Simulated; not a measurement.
(Cd,Mg)Se alloys, wurtzite start, 16-atom cells

Cells and atoms relaxed. Order is of the mixed sites (0 random, negative unlike neighbours favoured); cells of high symmetry are ordered arrangements. Sheared cells and those that changed their type are left out. Enthalpies are against end members in the wurtzite type. The wurtzite type need not be the stable form of MgSe, so that mixing against the stable forms can cost more.

Calculation: PBE (plane waves to 420 eV, PAW). Spin–orbit coupling is left out; PBE gaps are too small against experiment.

```
site fractions          space group  order in the first shell  volume (Å³/atom)  mixing enthalpy (meV a site of the first mixed sublattice)  PBE gap (eV)
----------------------  -----------  ------------------------  ----------------  ----------------------------------------------------------  ------------
(1) Cd 0.125, Mg 0.875           Pm                     -0.14             27.26                                                           3          2.26
(2) Cd 0.375, Mg 0.625           P1                     -0.07             27.95                                                           5          1.73
(3) Cd 0.500, Mg 0.500           P1                     -0.17             28.31                                                           7          1.45
(4) Cd 0.500, Mg 0.500           Pm                      0.00             28.31                                                           7          1.41
(5) Cd 0.500, Mg 0.500       Pna2_1                     -0.33             28.30                                                           6          1.55
(6) Cd 0.500, Mg 0.500           P1                     -0.17             28.30                                                           6          1.47
(7) Cd 0.750, Mg 0.250       Pmc2_1                     -0.11             29.01                                                           5           [?]
```

Task: What belongs in the gaps?

Result: 
- (7) Cd 0.750, Mg 0.250, PBE gap (eV): 1.03
